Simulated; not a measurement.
## Si2N2O (Cmc2₁, No. 36)

These are PBEsol (plane waves, PAW) values and carry that method's errors.

Settings: plane-wave cutoff 500 eV, 8×8×8 k mesh, gaussian smearing 0.02 eV, scalar-relativistic PAW data made under PBE.

Cell (relaxed at this level):

Space group Cmc2₁ (No. 36); a = 8.921 Å, b = 5.518 Å, c = 4.865 Å, α = β = γ = 90.00°

```tsv
atom	site	symmetry	x	y	z
Si	8b	1	0.1766	0.1509	0.2711
N	8b	1	0.2818	0.3760	0.1162
O	4a	m..	0.0000	0.2121	0.2182
```
(The calculation used a cell of 10 atoms; values per cell refer to that cell.)

```
Item                            Value
--------  ---------------------------
band gap  4.94 eV (on the SCF k mesh)
```

Computed values are for the static lattice.

It cost roughly 5 core-minutes of CPU time.
